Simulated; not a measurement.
An input (r2SCAN+rVV10 (PAW; 500 eV plane waves; spin-orbit coupling left out)):

Input:
```yaml
crystal:
  lattice:
    - [3.9935415029, 0, 0]
    - [1.9967707514, 5.6744838587, 0]
    - [0, 0, 4.3293019299]
  atoms:
    - { symbol: Pb, position: [0.8724020911, 0.2551958178, 0.75] }
    - { symbol: Pb, position: [0.1275979089, 0.7448041822, 0.25] }
    - { symbol: S, position: [0.6438181664, 0.7123636672, 0.75] }
    - { symbol: S, position: [0.3561818336, 0.2876363328, 0.25] }
basis: { ecutwfc: 500, ecutrho_ratio: 4, xc_grid: 4, fft_grid_basis: typed }
kpoints: { mp_grid: { grid: [9, 9, 8] } }
hamiltonian:
  xc: r2scan
  dispersion: rvv10
  pseudopotentials: { kind: paw }
scf: { occupations: { method: fermi_dirac, width: 0.05 } }
relax: { f_tol: 0.005, max_steps: 50, cell: { stress_tol: 0.01, fix: [a, b, gamma] } }
output: { forces: true, stress: true }
checkpoint: { write: state.ck, write_every: 1000 }
```

Question: Which symmetry and how many k-points will the program report, and about how many plane waves at Γ?

Answer: Space group Cmcm (ITA 63) with 8 operations, k-points 125 of 648, and 2489 plane waves at Γ.

Question: And the final pressure?

Answer: 1.42 GPa (compression positive).

The cells carry an imposed strain or load. Stability against distortions was not tested. The cell was made from PbS (space group Cmcm, No. 63; a cell from a computed database, its experimental status unchecked) by this change: biaxial strain −3.29 %, plane normal [001], relaxed out of plane. This is not the structure that PbS has at room temperature and ambient pressure.
